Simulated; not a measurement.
# Functionals side by side, with their cost (level): NiH₆C₂S₂N₄ (Cm, 15 atoms in the cell)

Cell: a = 5.8688 Å, b = 5.8688 Å, c = 5.7195 Å, α = 96.92°, β = 96.92°, γ = 83.94°.

Program: an electronic-structure code, default PAW files made with PBE; each row names its functional.

Base settings: basis.ecutwfc = 30.9 Ry; kpoints.mp_grid.grid = 3 3 3; hamiltonian.xc = hse06; hamiltonian.pseudopotentials = {kind: paw} (the program's default PAW files); scf.occupations.method = fixed.

All runs are without spin polarisation, so nickel is held in a closed-shell, low-spin state. No magnetic state was tried, though Ni(II) can be high-spin, and the gaps hold for the closed-shell state only.

Differences are taken from HSE06, a reference of convenience: it is no measurement, and no ranking of the functionals follows.

Core times come from one kind of shared machine and are given to one figure; runs under 30 s give none.

The starting cell comes from a database of computed structures (which also holds hypothetical and non-ambient phases and stackings), without a prior relaxation at this level. Its lattice was rescaled by a random factor within 2.5 % of one. In the base run, with a pressure of about -4 GPa the cell is away from its equilibrium volume at this level. In the base run, forces exceed 1 eV/Å. The program's pressure includes its estimate of the finite-basis (Pulay) stress. Another mesh or the band path of this cell gives a smaller gap, so this value is not converged in the mesh.

| level | gap on the mesh less reference (eV) | pressure less reference (GPa) | largest difference in the force on any atom (eV/Å) | core time / reference (rough) |
|---|---|---|---|---|
| PBEsol | -2.537 | 0.39 | 2.341 | – |
| PBE0 | 0.773 | -0.06 | 0.062 | 1 |
| HSE06 | 0.000 | 0.00 | 0.000 | 1 |

PBEsol ran in under 30 s, against roughly 100 s for HSE06.

Keys are those of the program.
